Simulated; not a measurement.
A set of cells, compared by their band gap.

Cell A: CaF2 (fluorite, Fm-3m), 3 atoms in the cell, k-point mesh 10×10×10 on the run's own vectors.
```cif
data_Ca4F8
_chemical_formula_sum 'Ca4 F8'
_space_group_name_H-M_alt 'Fm-3m'
_space_group_IT_number 225
_space_group_name_Hall '-F 4 2 3'
_cell_length_a 5.51081
_cell_length_b 5.51081
_cell_length_c 5.51081
_cell_angle_alpha 90.000
_cell_angle_beta 90.000
_cell_angle_gamma 90.000
loop_
_atom_site_label
_atom_site_type_symbol
_atom_site_symmetry_multiplicity
_atom_site_Wyckoff_symbol
_atom_site_fract_x
_atom_site_fract_y
_atom_site_fract_z
_atom_site_occupancy
Ca1 Ca 4 a 0.00000 0.00000 0.00000 1
F1 F 8 c 0.25000 0.25000 0.25000 1
```
(The calculation used a cell of 3 atoms; values per cell refer to that cell.)

Cell B: Mg2Si (Fm-3m), 3 atoms in the cell, k-point mesh 10×10×10 on the run's own vectors.
```
Mg2Si
1.0
    0.00000     3.18216     3.18216
    3.18216     0.00000     3.18216
    3.18216     3.18216     0.00000
Si Mg
1 2
Direct
  0.00000   0.00000   0.00000
  0.25000   0.25000   0.25000
  0.75000   0.75000   0.75000
```

Cell C: Al2Au (Fm-3m), 3 atoms in the cell, k-point mesh 14×14×14 on the run's own vectors.
```
Al2Au
1.0
    0.00000     3.03017     3.03017
    3.03017     0.00000     3.03017
    3.03017     3.03017     0.00000
Au Al
1 2
Direct
  0.00000   0.00000   0.00000
  0.25000   0.25000   0.25000
  0.75000   0.75000   0.75000
```

Cell D: CoSi2 (Fm-3m), 3 atoms in the cell; spin state with PBE: no moments, k-point mesh 12×12×12 on the run's own vectors.
```cif
data_CoSi2
_chemical_formula_sum 'Co1 Si2'
_space_group_name_H-M_alt 'P 1'
_space_group_IT_number 1
_cell_length_a 3.79035
_cell_length_b 3.79035
_cell_length_c 3.79035
_cell_angle_alpha 60.000
_cell_angle_beta 60.000
_cell_angle_gamma 60.000
loop_
_space_group_symop_operation_xyz
  'x, y, z'
loop_
_atom_site_label
_atom_site_type_symbol
_atom_site_fract_x
_atom_site_fract_y
_atom_site_fract_z
_atom_site_occupancy
Co1 Co 0.00000 0.00000 0.00000 1
Si1 Si 0.25000 0.25000 0.25000 1
Si2 Si 0.75000 0.75000 0.75000 1
```

All numbers come from an electronic-structure code, plane waves with PAW, its PAW set soft_1, cutoff 500 eV. The structures are at rest with PBE; other levels are single points on them. Neutral cells; Fermi-Dirac smearing of at most 0.10 eV in the solids, energies taken to zero width. The lattices are those relaxed with PBE, so at other levels the solids can be strained. The runs are scalar-relativistic, without spin-orbit coupling. No Hubbard U is applied. A dispersion term ran beside these levels; it doesn't touch the electrons. Gaps are highest filled to lowest empty Kohn-Sham level on the run's k-point mesh, states of defects and surfaces included; edges off the mesh make the true gap smaller, and under 0.08 eV counts as none; a gap is called direct where the least direct separation is within 0.02 eV of it.

**Question.** What does r2SCAN give for the band gap of each cell (eV)?

**Answer.** 
```tsv
system	r2SCAN
A	7.80 (indirect)
B	0.46 (indirect)
C	none
D	none
```

With r2SCAN the value is lowest for C and D and highest for A.
